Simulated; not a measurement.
# Band gap of PbI₂ (R-3m, No. 166; start mp-569595) at several levels of theory

No measured value is used here.

```csv
level (code),value (eV),cell (Å³/atom)
LDA,1.92,39.34
PBE,2.45,49.47
PBEsol,2.17,42.35
PBE-D3(BJ),2.20,42.03
PBE-D4,2.19,41.77
```

Computed values are for a static lattice. Levels without +SOC have no spin–orbit coupling; where heavier elements are present it shifts gaps, mostly down, and can invert bands.  LDA, PBE, PBEsol, PBE-D3(BJ), PBE-D4: the gap is read on the k mesh or supercell of the run alone and can be too large. LDA, PBE, PBEsol, PBE-D3(BJ), PBE-D4: the relaxation could not lower the start's symmetry, so the cell can be a saddle point above a distorted one. Each level is taken at its own relaxed cell. The program's density-functional and Hartree–Fock values are scalar-relativistic unless marked +SOC, with PAW data made under PBE.

A start named mp-… is a Materials Project structure, which can be a computed phase never made.

The program is a first-principles code.
